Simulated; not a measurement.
**Energy from pressure between two volumes: Hf (P-3m1, 2 atoms in the cell)**

```
Hf
1.0
    1.60298    -2.77643     0.00000
    1.60298     2.77643     0.00000
    0.00000     0.00000     5.07525
Hf
2
Direct
  0.33333   0.66667   0.25985
  0.66667   0.33333   0.75000
```

Level of theory: PBE (plane waves, PAW).

Settings: basis.ecutwfc = 1010 eV; kpoints.mp_grid.grid = 12 12 7; hamiltonian.xc = pbe; hamiltonian.pseudopotentials = {kind: paw} (the program's default PAW files); scf.occupations.method = fermi_dirac; scf.occupations.width = 0.1 eV. This cutoff ends a ladder whose last two steps agree within 1 meV/atom.

The second cell is the first with its lattice scaled by 0.98, at the same fractional positions.

The starting cell has typed, rounded lattice constants, without a prior relaxation at this level. Its lattice was rescaled by up to half a per cent. One atom was moved a little off its site on purpose. The program's pressure includes its estimate of the finite-basis (Pulay) stress.

| cell | volume (Å³/atom) | pressure (GPa) | F less the first cell's (meV/atom) |
|---|---|---|---|
| first | 22.5877 | -0.09 | 0.00 |
| second | 21.2593 | 7.07 | ? |

Problem. Estimate the energy of the second cell from the pressures, and the bulk modulus between the two volumes.

Solution. With P = −dF/dV, the trapezoid gives ΔF ≈ −(P₁ + P₂)/2 · ΔV = −(3.490 GPa) · (-1.3284 Å³) = 28.94 meV/atom (1 eV/Å³ = 160.22 GPa). The modulus at fixed fractional positions is B = −ΔP/Δln V = 118 GPa, a mean over the interval. P(V) is curved, so the trapezoid lies high by about |ΔV|³·B·(1 + B′)/(12·V̄²) = 1.50 meV/atom for an assumed B′ = 4, which leaves 27.44 meV/atom. The runs gave 27.64 meV/atom, a miss of 0.20 meV/atom. Cases were kept where this miss is small, so the page shows the method and is no test of it.

Left out of this page: 15 runs of the series outside the window shown, repeating another row's setting, or not comparable.

Keys are those of the program.
